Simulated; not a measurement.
Worked example: self-consistent single point of B₄O₁₂Sc₃La (R32, 20 atoms in the cell) in the unnamed code.

Level of theory: LDA (PW92), default PAW files made with PBE (plane waves; the unnamed code).

```xyz
20
Lattice="4.9959 2.8844 2.7092 -4.9959 2.8844 2.7092 0.0000 -5.7688 2.7092" Properties=species:S:1:pos:R:3 pbc="T T T"
B      2.2547    -3.9053     4.0638
B      2.2547     3.9053     4.0638
B     -4.5095     0.0000     4.0638
O     -2.0582     3.5650     4.0638
O     -2.0582    -3.5650     4.0638
O      4.1165     0.0000     4.0638
Sc    -0.4869     2.8844     2.7092
Sc    -2.2545    -1.8639     2.7092
Sc     2.7414    -1.0205     2.7092
O      0.6989     1.2106     4.0638
O     -1.3979     0.0000     4.0638
O      0.6989    -1.2106     4.0638
O      2.9722    -2.7146     3.9158
O      0.8648     3.9313     3.9158
O     -3.8370    -1.2167     3.9158
O     -3.8370     1.2167     4.2118
O      2.9722     2.7146     4.2118
O      0.8648    -3.9313     4.2118
La     0.0000     0.0000     0.0000
B      0.0000     0.0000     4.0638
```

Reference input (self-consistent single point, DFT, LDA (PW92), plane waves, default PAW files made with PBE): basis.ecutwfc = 420 eV; kpoints.mp_grid.grid = 3 3 3; hamiltonian.xc = lda; hamiltonian.pseudopotentials = {kind: paw} (the program's default PAW files); scf.occupations.method = gaussian; scf.occupations.width = 0.05 eV. This run's input differs from it in these lines:

Unnamed-code input:
```diff
@@ -27,3 +27,3 @@
 basis:
-  ecutwfc: 420.0 eV
+  ecutwfc: 335.0 eV
 kpoints:
```

Output, abridged:

```
SCF iter   1: F=—  HF=-19629.996846 eV  |F-HF|=—  |Δ(HF+E_count)|=         —  Δρ=2.11e-2  dr2=8.31e-1  ethr=1.77e-3  ⟨swp⟩=6.7  Hψ=2080  notcnv=0
all-band conjugate gradients solve this SCF's bands
preconditioner: auto → Resta (q_TF=auto, 2.467 Å⁻¹)
SCF iter   2: F=—  HF=-19629.807210 eV  |F-HF|=—  |Δ(HF+E_count)|=   1.90e-1  Δρ=4.67e-3  dr2=5.09e-2  ethr=6.49e-4  ⟨swp⟩=2.0  Hψ=831  notcnv=0  defer=73
   [... lines left out ...]
SCF iter   5: F=—  HF=-19629.801028 eV  |F-HF|=—  |Δ(HF+E_count)|=   4.29e-5  Δρ=1.17e-4  dr2=2.97e-5  ethr=2.83e-7  ⟨swp⟩=2.0  Hψ=696  notcnv=0  defer=87
SCF iter   6: F=—  HF=-19629.801030 eV  |F-HF|=—  |Δ(HF+E_count)|=   2.39e-6  Δρ=3.81e-5  dr2=2.79e-6  ethr=2.32e-8  ⟨swp⟩=2.0  Hψ=817  notcnv=0  defer=87
SCF iter   7: F=—  HF=-19629.801030 eV  |F-HF|=—  |Δ(HF+E_count)|=   3.38e-8  Δρ=1.61e-5  dr2=6.36e-7  ethr=2.18e-9  ⟨swp⟩=2.0  Hψ=775  notcnv=0  defer=87
SCF iter   8: F=-19629.801030 eV  HF=-19629.801030 eV  |F-HF|=7.45e-9  |Δ(HF+E_count)|=   9.38e-8  Δρ=3.12e-6  dr2=2.73e-8  ethr=7.81e-11  ⟨swp⟩=9.7  Hψ=2683  notcnv=0
SCF 1 converged in 8 iterations: F = -19629.801030 eV  dr2 = 2.73e-8
Free energy (F): -19629.801030 eV
Internal energy: -19629.801030 eV  (E = F + TS)
E sigma→0 (E₀):  -19629.801030 eV
Fermi energy:    7.738537 eV
--- Forces (eV/Å), atoms counted from 1 ---
  atom   1  B     -1.10529259     1.91442293    -0.00000000
  atom   2  B     -1.10529259    -1.91442293    -0.00000000
  atom   3  B      2.21058519     0.00000000     0.00000000
  atom   4  O      0.93232008    -1.61482575     0.00000000
  atom   5  O      0.93232008     1.61482575     0.00000000
  atom   6  O     -1.86464016     0.00000000    -0.00000000
  atom   7  Sc     3.10263365     0.00000000     0.00000000
  atom   8  Sc    -1.55131683     2.68695956    -0.00000000
  atom   9  Sc    -1.55131683    -2.68695956    -0.00000000
   [... lines left out ...]
  atom  20  B     -0.00000000     0.00000000    -0.00000000
--- Stress (GPa, compression-positive) ---
      -19.038019       0.000000      -0.000000
        0.000000     -19.038019      -0.000000
       -0.000000       0.000000      -6.224561
  P = ⅓ Tr σ = -14.7669 GPa (-147.669 kbar)
  The stress holds the Pulay correction. Without it, at fixed plane waves, as pw.x and ABINIT print it: P = -25.4631 GPa
```

The run converged in 8 iterations. Against the reference run the free energy rises by 105 meV/atom, the pressure goes from -14.88 to -14.77 GPa, the largest force hardly changes (3.093 to 3.103 eV/Å) and the gap on the mesh hardly changes (2.358 to 2.351 eV).

The starting cell comes from a database of published, mostly measured structures (it also holds non-ambient and calculated ones), without a prior relaxation at this level. Its lattice was rescaled by a random factor within 2.5 % of one. Forces in this geometry exceed 1 eV/Å. The unnamed code's pressure includes its estimate of the finite-basis (Pulay) stress. Without the estimate this run gives -25.46 GPa. The cutoff lies below the one recommended for these files.
